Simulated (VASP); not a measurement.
## AuAl2: stress against strain

AuAl2 (fluorite, Fm-3m, 18.507 Å³/atom and stress up to 0.08 GPa in the relaxed cell, cube axes along x, y and z) under an equal strain ε along x and y, with z held. PBE in VASP (plane waves, PAW), 480 eV, 14×14×14 Γ-centred mesh, Methfessel-Paxton smearing 0.10 eV; ions are relaxed, or left where forces stay under 0.02 eV/Å, within the symmetry of each cell. Stress is positive for a compressed cell.

Here s stands for strain and y for stress xx.

| strain (%) | stress xx (GPa) |
|---|---|
| -1.50 | 3.73 |
| -1.00 | 2.45 |
| -0.50 | 1.24 |
| 0.00 | 0.08 |
| 0.50 | -1.03 |
| 1.00 | -2.09 |
| 1.50 | -3.11 |
| 3.00 | ? |

Fit y of the 7 rows that show it with a straight line. Means: s 0, y 0.181. About the means, the sum of products is -15.935 and the sum of squares of s is 7.0000; the slope is their ratio. Least squares gives y = 0.181 - 2.2764·s. Residuals (row less fit): 0.134, -0.007, -0.079, -0.101, -0.073, 0.005, 0.124; standard error 0.105 (degrees of freedom: 5). The slope gives the elastic constants C11 + C12 = about 230 GPa.

Problem. Estimate the missing y (s = 3.00); what did the run itself give?

Solution. y = 0.181 - 2.2764 × 3.0 = -6.648 GPa. The calculation gives -5.85 GPa, 0.798 GPa above the prediction (8.3 % of the range of y in the table once this value is filled in). The row lies outside the fitted rows, so this is an extrapolation. From the scatter of the fitted rows alone, a prediction at this place has a standard error of 0.164 GPa, so the miss is 4.9 times that.

A polynomial of degree 2 through the 12 other runs of the series gives -5.80 there, so most of the miss is curvature that the fit leaves out. In a metal these values are sensitive to mesh and smearing; energies are taken to zero smearing, stresses follow the free energy. Spin-orbit coupling is left out, which can shift these values for the heavy elements here. For AuAl2: the electron count is odd and the run is not spin-polarised, which forces a metal. Rows are the converged runs of the series near zero and its far end, less any whose ions stayed unrelaxed beside relaxed ones; series whose fitted rows scatter by over a few per cent of the range, as at a crossing or softening among them, aren't shown in this form. Most that stay on the fit to the last digits aren't either.
